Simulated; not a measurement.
# Effect of biaxial strain −1.29 %, plane normal [001], relaxed out of plane on SnS

Consider SnS in the rock salt structure (space group Fm-3m, No. 225; a = 5.8487 Å; a model cell). Axes: x, y, z lie along the cube axes.

Perturbation: compressive biaxial strain of 1.29 % in the plane normal to [001], as in epitaxy on a mismatched substrate; the out-of-plane cell vector and the atoms relax.

The values are results of PBE (plane waves to 420 eV, PAW, scalar-relativistic without spin-orbit coupling), not measurements. Γ-centred 10×10×10 mesh, Fermi–Dirac width 0.05 eV.

* **Shortest interatomic distance**: 2.887 Å (base 2.924 Å)
* **Energy relative to the base (free energy F)**: +3.9 meV/atom
* **Pressure (mean of the normal stresses, compression positive)**: 1.3 GPa (base 0.0 GPa)
* **Band gap**: 0.10 eV (uncertain: the edges found look like a band crossing or inverted bands; the changed cell) (base zero)
* **Out-of-plane strain**: +0.32 % (rough)
* **Mean in-plane stress (compression positive)**: +2.0 GPa (rough)

Final structure (turned so that z lies along the plane normal):

```xyz
2
Lattice="4.0823 0.0000 0.0000 0.0000 4.0823 0.0000 2.0412 -2.0412 2.9338" Properties=species:S:1:pos:R:3 pbc="T T T"
Sn     2.0412     2.0412     0.0000
S      0.0000     0.0000     0.0000
```

Without a gap, meshes like the base's 10×10×10 leave anisotropic stresses uncertain by several tenths of a GPa, and small strain energies with them. No phonon test of stability was made. The base started in P3_121 and relaxed to Fm-3m at this level. The final runs are not spin-polarised. Gaps under 0.05 eV, about the width of the smearing, are given as zero. The zero or small gap of SnS can change with the level of theory.

The program is a first-principles code.
